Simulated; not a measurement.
Step 5 of a relaxation of a melt-quenched model of amorphous Si21O42 on 4H silicon carbide (0001). It is a model cell: composition and starting density were chosen by hand.

```yaml
crystal:
  lattice:
    - [9.28226, 0.00000, 0.00000]
    - [0.00000, 10.71824, 0.00000]
    - [0.00000, 0.00000, 20.67801]
  atoms:
    - { symbol: C, position: [0.00366, 0.16654, 0.01794] }
    - { symbol: C, position: [0.17678, 0.41247, 0.02231] }
    - { symbol: C, position: [0.99838, 0.66475, 0.02353] }
    - { symbol: C, position: [0.15768, 0.91530, 0.01256] }
    - { symbol: C, position: [0.34971, 0.15003, 0.01128] }
    - { symbol: C, position: [0.50163, 0.41432, 0.02644] }
    - { symbol: C, position: [0.32010, 0.65519, 0.01202] }
    - { symbol: C, position: [0.48962, 0.91941, 0.01917] }
    - { symbol: C, position: [0.67802, 0.16061, 0.01751] }
    - { symbol: C, position: [0.83175, 0.42259, 0.01868] }
    - { symbol: C, position: [0.67041, 0.66035, 0.00832] }
    - { symbol: C, position: [0.81972, 0.93004, 0.01095] }
    - { symbol: C, position: [0.99843, 0.00204, 0.13758] }
    - { symbol: C, position: [0.17231, 0.25006, 0.13696] }
    - { symbol: C, position: [0.00363, 0.50069, 0.14031] }
    - { symbol: C, position: [0.16791, 0.75313, 0.13857] }
    - { symbol: C, position: [0.32937, 0.00075, 0.14260] }
    - { symbol: C, position: [0.50331, 0.25019, 0.13813] }
    - { symbol: C, position: [0.33641, 0.50347, 0.14340] }
    - { symbol: C, position: [0.49960, 0.75038, 0.13375] }
    - { symbol: C, position: [0.66444, 0.00165, 0.14284] }
    - { symbol: C, position: [0.83594, 0.25427, 0.13830] }
    - { symbol: C, position: [0.66825, 0.50433, 0.14150] }
    - { symbol: C, position: [0.83205, 0.75494, 0.13539] }
    - { symbol: C, position: [0.16648, 0.08746, 0.26242] }
    - { symbol: C, position: [0.00371, 0.33619, 0.26169] }
    - { symbol: C, position: [0.16919, 0.58849, 0.26222] }
    - { symbol: C, position: [0.00134, 0.83829, 0.26034] }
    - { symbol: C, position: [0.50024, 0.08732, 0.26265] }
    - { symbol: C, position: [0.33619, 0.33853, 0.26150] }
    - { symbol: C, position: [0.50121, 0.58962, 0.26283] }
    - { symbol: C, position: [0.33548, 0.83750, 0.26256] }
    - { symbol: C, position: [0.83332, 0.08631, 0.26292] }
    - { symbol: C, position: [0.66988, 0.33743, 0.26160] }
    - { symbol: C, position: [0.83679, 0.58840, 0.25992] }
    - { symbol: C, position: [0.66583, 0.83646, 0.26111] }
    - { symbol: C, position: [0.00047, 0.00674, 0.38616] }
    - { symbol: C, position: [0.17393, 0.25668, 0.38271] }
    - { symbol: C, position: [0.00437, 0.50564, 0.38406] }
    - { symbol: C, position: [0.16733, 0.75624, 0.38311] }
    - { symbol: C, position: [0.33449, 0.00931, 0.38669] }
    - { symbol: C, position: [0.50435, 0.25732, 0.38096] }
    - { symbol: C, position: [0.33525, 0.50814, 0.38762] }
    - { symbol: C, position: [0.50079, 0.75601, 0.38590] }
    - { symbol: C, position: [0.66590, 0.00357, 0.38796] }
    - { symbol: C, position: [0.83910, 0.25361, 0.38726] }
    - { symbol: C, position: [0.66947, 0.50781, 0.38239] }
    - { symbol: C, position: [0.83505, 0.75644, 0.37913] }
    - { symbol: Si, position: [0.99226, 0.00491, 0.04211] }
    - { symbol: Si, position: [0.17353, 0.24040, 0.03852] }
    - { symbol: Si, position: [0.00338, 0.50037, 0.04751] }
    - { symbol: Si, position: [0.16222, 0.74641, 0.04448] }
    - { symbol: Si, position: [0.32394, 0.99543, 0.05267] }
    - { symbol: Si, position: [0.50692, 0.24616, 0.04088] }
    - { symbol: Si, position: [0.33868, 0.49647, 0.05269] }
    - { symbol: Si, position: [0.49476, 0.74437, 0.03307] }
    - { symbol: Si, position: [0.66001, 0.99827, 0.05323] }
    - { symbol: Si, position: [0.84234, 0.25014, 0.04336] }
    - { symbol: Si, position: [0.66371, 0.49909, 0.04982] }
    - { symbol: Si, position: [0.83213, 0.75490, 0.03838] }
    - { symbol: Si, position: [0.16384, 0.08625, 0.16921] }
    - { symbol: Si, position: [0.00480, 0.33389, 0.16724] }
    - { symbol: Si, position: [0.16846, 0.58688, 0.16906] }
    - { symbol: Si, position: [0.99964, 0.83684, 0.16687] }
    - { symbol: Si, position: [0.49832, 0.08604, 0.17005] }
    - { symbol: Si, position: [0.33648, 0.33469, 0.16802] }
    - { symbol: Si, position: [0.50163, 0.58850, 0.16939] }
    - { symbol: Si, position: [0.33487, 0.83331, 0.16865] }
    - { symbol: Si, position: [0.83404, 0.08662, 0.16836] }
    - { symbol: Si, position: [0.66917, 0.33562, 0.16780] }
    - { symbol: Si, position: [0.83672, 0.58786, 0.16667] }
    - { symbol: Si, position: [0.66444, 0.83342, 0.16748] }
    - { symbol: Si, position: [0.00101, 0.00391, 0.29236] }
    - { symbol: Si, position: [0.17120, 0.25412, 0.29093] }
    - { symbol: Si, position: [0.00318, 0.50439, 0.28856] }
    - { symbol: Si, position: [0.16740, 0.75526, 0.29112] }
    - { symbol: Si, position: [0.33380, 0.00518, 0.29226] }
    - { symbol: Si, position: [0.50162, 0.25482, 0.28969] }
    - { symbol: Si, position: [0.33527, 0.50543, 0.29246] }
    - { symbol: Si, position: [0.50090, 0.75533, 0.29313] }
    - { symbol: Si, position: [0.66544, 0.00222, 0.29244] }
    - { symbol: Si, position: [0.83682, 0.25311, 0.28986] }
    - { symbol: Si, position: [0.66920, 0.50595, 0.28778] }
    - { symbol: Si, position: [0.83492, 0.75530, 0.28871] }
    - { symbol: Si, position: [0.01236, 0.17291, 0.41679] }
    - { symbol: Si, position: [0.16996, 0.41989, 0.41596] }
    - { symbol: Si, position: [0.99993, 0.67474, 0.41098] }
    - { symbol: Si, position: [0.16647, 0.92277, 0.41394] }
    - { symbol: Si, position: [0.34016, 0.17768, 0.41362] }
    - { symbol: Si, position: [0.50394, 0.42346, 0.41103] }
    - { symbol: Si, position: [0.33283, 0.67585, 0.41698] }
    - { symbol: Si, position: [0.49647, 0.92102, 0.41891] }
    - { symbol: Si, position: [0.66729, 0.17148, 0.41252] }
    - { symbol: Si, position: [0.83660, 0.42246, 0.39565] }
    - { symbol: Si, position: [0.67057, 0.67562, 0.41141] }
    - { symbol: Si, position: [0.83520, 0.92011, 0.41361] }
    - { symbol: Si, position: [0.75395, 0.59850, 0.93007] }
    - { symbol: Si, position: [0.83664, 0.75252, 0.51899] }
    - { symbol: Si, position: [0.52387, 0.27268, 0.52351] }
    - { symbol: Si, position: [0.54424, 0.29018, 0.76826] }
    - { symbol: Si, position: [0.06053, 0.98964, 0.78465] }
    - { symbol: Si, position: [0.16224, 0.27179, 0.54078] }
    - { symbol: Si, position: [0.25397, 0.57355, 0.93002] }
    - { symbol: Si, position: [0.31485, 0.84274, 0.52775] }
    - { symbol: Si, position: [0.17058, 0.90949, 0.91980] }
    - { symbol: Si, position: [0.97270, 0.32339, 0.71237] }
    - { symbol: Si, position: [0.81690, 0.15067, 0.80586] }
    - { symbol: Si, position: [0.03255, 0.67837, 0.86569] }
    - { symbol: Si, position: [0.52524, 0.74875, 0.74631] }
    - { symbol: Si, position: [0.96451, 0.61924, 0.72248] }
    - { symbol: Si, position: [0.44292, 0.02739, 0.94878] }
    - { symbol: Si, position: [0.74416, 0.07136, 0.94440] }
    - { symbol: Si, position: [0.76608, 0.65469, 0.65074] }
    - { symbol: Si, position: [0.26934, 0.90816, 0.67923] }
    - { symbol: Si, position: [0.69445, 0.37290, 0.64419] }
    - { symbol: Si, position: [0.24770, 0.16963, 0.72198] }
    - { symbol: Si, position: [0.51470, 0.53302, 0.83605] }
    - { symbol: O, position: [0.05432, 0.94690, 0.86104] }
    - { symbol: O, position: [0.47420, 0.60623, 0.76846] }
    - { symbol: O, position: [0.61963, 0.37973, 0.71431] }
    - { symbol: O, position: [0.83501, 0.13329, 0.88387] }
    - { symbol: O, position: [0.88148, 0.69610, 0.90301] }
    - { symbol: O, position: [0.64858, 0.17100, 0.78405] }
    - { symbol: O, position: [0.83581, 0.89726, 0.49356] }
    - { symbol: O, position: [0.58969, 0.04052, 0.90510] }
    - { symbol: O, position: [0.52419, 0.41116, 0.49030] }
    - { symbol: O, position: [0.38745, 0.24792, 0.74301] }
    - { symbol: O, position: [0.17811, 0.91396, 0.49360] }
    - { symbol: O, position: [0.89293, 0.03035, 0.76924] }
    - { symbol: O, position: [0.22238, 0.42739, 0.95545] }
    - { symbol: O, position: [0.51844, 0.38139, 0.82966] }
    - { symbol: O, position: [0.32369, 0.97114, 0.89784] }
    - { symbol: O, position: [0.32452, 0.69946, 0.49727] }
    - { symbol: O, position: [0.98917, 0.69730, 0.78771] }
    - { symbol: O, position: [0.04254, 0.18047, 0.49448] }
    - { symbol: O, position: [0.00057, 0.47390, 0.72711] }
    - { symbol: O, position: [0.12016, 0.55086, 0.87369] }
    - { symbol: O, position: [0.40334, 0.57354, 0.89046] }
    - { symbol: O, position: [0.30030, 0.05830, 0.67244] }
    - { symbol: O, position: [0.83609, 0.74627, 0.59719] }
    - { symbol: O, position: [0.46376, 0.91134, 0.49924] }
    - { symbol: O, position: [0.69231, 0.68004, 0.49120] }
    - { symbol: O, position: [0.63293, 0.72848, 0.68256] }
    - { symbol: O, position: [0.72328, 0.51838, 0.62047] }
    - { symbol: O, position: [0.90731, 0.27274, 0.78041] }
    - { symbol: O, position: [0.64552, 0.18156, 0.49176] }
    - { symbol: O, position: [0.81738, 0.45660, 0.94883] }
    - { symbol: O, position: [0.35950, 0.20985, 0.49756] }
    - { symbol: O, position: [0.67077, 0.58131, 0.86074] }
    - { symbol: O, position: [0.16851, 0.75960, 0.89786] }
    - { symbol: O, position: [0.97928, 0.67918, 0.49094] }
    - { symbol: O, position: [0.15887, 0.40855, 0.49407] }
    - { symbol: O, position: [0.17426, 0.10584, 0.78544] }
    - { symbol: O, position: [0.85475, 0.30849, 0.65292] }
    - { symbol: O, position: [0.11706, 0.89925, 0.72307] }
    - { symbol: O, position: [0.12305, 0.25996, 0.69123] }
    - { symbol: O, position: [0.58181, 0.29558, 0.59767] }
    - { symbol: O, position: [0.38549, 0.82851, 0.72127] }
    - { symbol: O, position: [0.28114, 0.84994, 0.60554] }
```

All values below come from PBE, scalar-relativistic without spin-orbit coupling (plane waves to 420 eV, PAW). Sampling: a 2×1×1 Γ-centred mesh; Fermi-Dirac width 0.05 eV; no spin polarisation.

Task: Predict the force on each atom.

Result: 
| atom | Fx | Fy | Fz |
|---|---|---|---|
| C1 | 0.00 | 0.03 | -0.04 |
| C2 | -0.05 | 0.04 | -0.25 |
| C3 | -0.03 | 0.03 | 0.01 |
| C4 | 0.01 | 0.01 | -0.17 |
| C5 | 0.03 | 0.01 | -0.16 |
| C6 | 0.02 | -0.02 | 0.03 |
| C7 | -0.05 | -0.07 | -0.16 |
| C8 | 0.02 | -0.03 | -0.12 |
| C9 | 0.04 | 0.05 | -0.12 |
| C10 | 0.03 | 0.06 | -0.25 |
| C11 | 0.00 | -0.05 | -0.14 |
| C12 | -0.05 | 0.07 | -0.16 |
| C13 | 0.01 | -0.03 | -0.10 |
| C14 | 0.03 | 0.00 | -0.14 |
| C15 | -0.02 | -0.05 | -0.11 |
| C16 | 0.02 | 0.01 | -0.07 |
| C17 | 0.02 | 0.00 | -0.11 |
| C18 | -0.01 | -0.03 | -0.13 |
| C19 | -0.06 | 0.03 | -0.09 |
| C20 | -0.01 | -0.02 | -0.18 |
| C21 | 0.03 | 0.00 | -0.10 |
| C22 | -0.03 | -0.01 | -0.09 |
| C23 | 0.05 | 0.01 | -0.09 |
| C24 | -0.03 | -0.01 | -0.09 |
| C25 | -0.01 | -0.02 | -0.09 |
| C26 | -0.01 | 0.01 | -0.14 |
| C27 | -0.01 | 0.00 | -0.03 |
| C28 | 0.00 | 0.01 | -0.04 |
| C29 | 0.01 | -0.02 | -0.09 |
| C30 | -0.01 | 0.03 | -0.11 |
| C31 | 0.03 | 0.00 | -0.05 |
| C32 | -0.01 | -0.03 | -0.08 |
| C33 | 0.01 | -0.01 | -0.07 |
| C34 | 0.02 | 0.02 | -0.15 |
| C35 | 0.01 | 0.02 | -0.07 |
| C36 | 0.01 | -0.02 | -0.08 |
| C37 | 0.01 | -0.02 | 0.11 |
| C38 | -0.11 | -0.03 | -0.02 |
| C39 | 0.07 | 0.11 | 0.01 |
| C40 | 0.00 | -0.02 | 0.07 |
| C41 | 0.01 | -0.15 | -0.14 |
| C42 | 0.10 | 0.00 | -0.14 |
| C43 | -0.01 | -0.01 | 0.08 |
| C44 | 0.02 | -0.01 | 0.06 |
| C45 | 0.03 | -0.01 | 0.02 |
| C46 | -0.03 | -0.10 | -0.03 |
| C47 | -0.04 | 0.07 | 0.05 |
| C48 | 0.01 | 0.03 | 0.07 |
| Si49 | 0.01 | 0.01 | 0.10 |
| Si50 | 0.07 | -0.11 | 0.17 |
| Si51 | 0.04 | 0.08 | 0.05 |
| Si52 | -0.06 | 0.02 | 0.11 |
| Si53 | -0.10 | -0.05 | 0.11 |
| Si54 | 0.01 | 0.06 | 0.16 |
| Si55 | 0.15 | 0.04 | 0.09 |
| Si56 | -0.03 | 0.05 | 0.17 |
| Si57 | -0.04 | -0.07 | 0.05 |
| Si58 | 0.03 | -0.01 | 0.13 |
| Si59 | -0.07 | 0.06 | 0.04 |
| Si60 | 0.04 | 0.09 | 0.11 |
| Si61 | -0.04 | -0.01 | 0.08 |
| Si62 | 0.03 | -0.02 | 0.10 |
| Si63 | 0.03 | 0.01 | 0.08 |
| Si64 | 0.01 | 0.00 | 0.03 |
| Si65 | -0.02 | 0.00 | 0.08 |
| Si66 | 0.00 | -0.02 | 0.11 |
| Si67 | 0.00 | -0.01 | 0.08 |
| Si68 | 0.02 | -0.01 | 0.09 |
| Si69 | -0.01 | 0.00 | 0.08 |
| Si70 | 0.00 | 0.00 | 0.08 |
| Si71 | 0.00 | 0.04 | 0.05 |
| Si72 | 0.01 | -0.01 | 0.06 |
| Si73 | 0.01 | 0.04 | 0.00 |
| Si74 | 0.02 | -0.03 | 0.15 |
| Si75 | 0.04 | 0.00 | 0.00 |
| Si76 | 0.03 | 0.00 | 0.01 |
| Si77 | 0.01 | 0.04 | 0.20 |
| Si78 | 0.04 | -0.03 | 0.17 |
| Si79 | -0.03 | -0.05 | 0.04 |
| Si80 | -0.02 | 0.00 | 0.02 |
| Si81 | -0.01 | 0.04 | 0.06 |
| Si82 | 0.00 | -0.03 | 0.04 |
| Si83 | -0.03 | -0.01 | -0.02 |
| Si84 | -0.01 | 0.01 | -0.01 |
| Si85 | -0.01 | 0.05 | -0.59 |
| Si86 | -0.03 | 0.09 | -0.77 |
| Si87 | -0.01 | -0.05 | -0.15 |
| Si88 | 0.12 | 0.06 | -0.18 |
| Si89 | 0.11 | -0.09 | -0.43 |
| Si90 | 0.03 | -0.11 | -0.32 |
| Si91 | -0.01 | 0.02 | -0.13 |
| Si92 | -0.12 | 0.04 | -0.15 |
| Si93 | -0.12 | 0.09 | -0.32 |
| Si94 | -0.03 | 0.00 | 0.26 |
| Si95 | 0.01 | -0.04 | -0.13 |
| Si96 | -0.02 | 0.07 | -0.12 |
| Si97 | 0.11 | 0.17 | 0.13 |
| Si98 | -0.06 | -0.06 | -0.13 |
| Si99 | 0.25 | 0.14 | -0.19 |
| Si100 | -0.01 | 0.01 | 0.21 |
| Si101 | -0.04 | -0.14 | 0.06 |
| Si102 | -0.88 | 0.36 | -0.52 |
| Si103 | 0.10 | -0.16 | 0.24 |
| Si104 | 0.03 | -0.01 | -0.16 |
| Si105 | 0.00 | -0.01 | 0.13 |
| Si106 | -0.42 | 0.19 | 0.13 |
| Si107 | -0.04 | -0.10 | 0.12 |
| Si108 | -0.15 | -0.05 | 0.11 |
| Si109 | 0.18 | 0.13 | 0.28 |
| Si110 | -0.45 | 0.10 | 0.17 |
| Si111 | -0.03 | -0.03 | 0.22 |
| Si112 | 0.02 | -0.11 | 0.17 |
| Si113 | -0.07 | 0.04 | -0.03 |
| Si114 | 0.04 | -0.16 | 0.06 |
| Si115 | -0.02 | 0.13 | -0.21 |
| Si116 | 0.19 | -0.11 | 0.13 |
| Si117 | 0.00 | 0.07 | 0.10 |
| O118 | 0.00 | 0.04 | -0.03 |
| O119 | 0.00 | -0.09 | -0.08 |
| O120 | 0.03 | 0.00 | -0.01 |
| O121 | 0.04 | 0.08 | -0.04 |
| O122 | -0.08 | 0.00 | -0.09 |
| O123 | -0.03 | 0.05 | -0.09 |
| O124 | -0.01 | 0.05 | 0.07 |
| O125 | -0.01 | 0.05 | 0.09 |
| O126 | -0.11 | 0.01 | 0.49 |
| O127 | -0.05 | -0.09 | -0.22 |
| O128 | -0.11 | 0.05 | 0.17 |
| O129 | 0.02 | 0.05 | -0.08 |
| O130 | -0.07 | -0.08 | 0.23 |
| O131 | 0.00 | -0.03 | -0.07 |
| O132 | -0.01 | 0.00 | -0.05 |
| O133 | -0.03 | -0.02 | 0.20 |
| O134 | 0.19 | 0.12 | 0.10 |
| O135 | 0.35 | 0.31 | 0.85 |
| O136 | 0.25 | -0.38 | -0.21 |
| O137 | 0.08 | -0.13 | -0.03 |
| O138 | -0.16 | 0.22 | -0.18 |
| O139 | -0.03 | 0.14 | 0.01 |
| O140 | 0.16 | 0.02 | -0.11 |
| O141 | 0.05 | 0.03 | 0.22 |
| O142 | -0.02 | -0.02 | 0.16 |
| O143 | -0.10 | -0.04 | 0.04 |
| O144 | 0.00 | -0.29 | 0.08 |
| O145 | 0.03 | 0.09 | -0.05 |
| O146 | 0.11 | -0.14 | 0.40 |
| O147 | 0.00 | -0.09 | 0.06 |
| O148 | 0.56 | -0.14 | 0.28 |
| O149 | 0.06 | -0.07 | 0.01 |
| O150 | 0.03 | 0.10 | -0.07 |
| O151 | 0.06 | -0.02 | 0.17 |
| O152 | 0.07 | -0.54 | 0.91 |
| O153 | 0.05 | 0.09 | -0.09 |
| O154 | -0.01 | 0.06 | 0.01 |
| O155 | 0.02 | 0.03 | 0.01 |
| O156 | 0.14 | 0.04 | 0.06 |
| O157 | -0.24 | -0.05 | -0.20 |
| O158 | -0.10 | 0.04 | -0.08 |
| O159 | 0.02 | -0.08 | -0.01 |
(forces in eV/Å)
